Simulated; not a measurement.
We consider spinel CdAl2O4, described by PBE-D3(BJ) (PAW).

Settings: plane-wave cutoff 520 eV, 8×8×8 k mesh, Fermi–Dirac smearing 0.01 eV, scalar-relativistic PAW data made under PBE.

Computed points:

```
V (Å³/atom)  E − E_lowest (meV/atom)  P (GPa)
-----------  -----------------------  -------
10.196                         10.30     8.05
10.409                          2.48     3.81
10.621                          0.00    -0.01
10.834                          2.32    -3.44
11.046                          8.97    -6.53
```

Question: Estimate the bulk modulus from the pressures at 10.409 and 10.834 Å³/atom, and compare it with a fit to all energies.

Answer: B = −V dP/dV. Between V = 10.409 and 10.834 Å³/atom, dP/dV = (-3.44 − (3.81))/(10.834 − 10.409) = -17.1 GPa per Å³/atom; at the midpoint 10.622 Å³/atom this gives B ≈ 181 GPa. The third-order Birch–Murnaghan fit gives V0 = 10.621 Å³/atom, B0 = 181 GPa, B′ = 4.3, which lies within 1 % of that estimate.

The program is a first-principles code.
